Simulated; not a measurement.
# Evanescent states of WSe$_{2}$ (P6_3/mmc, 6 atoms a cell, 19.8 Å³ an atom, 2 GPa at this level) along the normal of (100)

Computed with r2SCAN (plane waves, PAW).

The gap is the functional's own, uncorrected, and κ follows it; spin-orbit coupling is left out.

Energies count from the valence-band top; κ is the least over a 10×4 mesh across the current.

| E (eV) | κ (1/Å) | where |
|---|---|---|
| 0.04 | 0.079 | Γ |
| 0.10 | 0.137 | Γ |
| 0.17 | 0.171 | off Γ |
| 0.24 | ___ | off Γ |
| 0.32 | ___ | off Γ |
| 0.39 | ___ | off Γ |
| 0.46 | ___ | off Γ |
| 0.53 | ___ | off Γ |
| 0.59 | ___ | off Γ |
| 0.67 | ___ | off Γ |
| 0.73 | ___ | off Γ |
| 0.81 | 0.145 | off Γ |
| 0.88 | 0.118 | off Γ |
| 0.94 | 0.079 | off Γ |

Q: What belongs in the gaps?

A: 
- 0.24, κ (1/Å): 0.178
- 0.32, κ (1/Å): 0.184
- 0.39, κ (1/Å): 0.189
- 0.46, κ (1/Å): 0.192
- 0.53, κ (1/Å): 0.195
- 0.59, κ (1/Å): 0.198
- 0.67, κ (1/Å): 0.184
- 0.73, κ (1/Å): 0.167
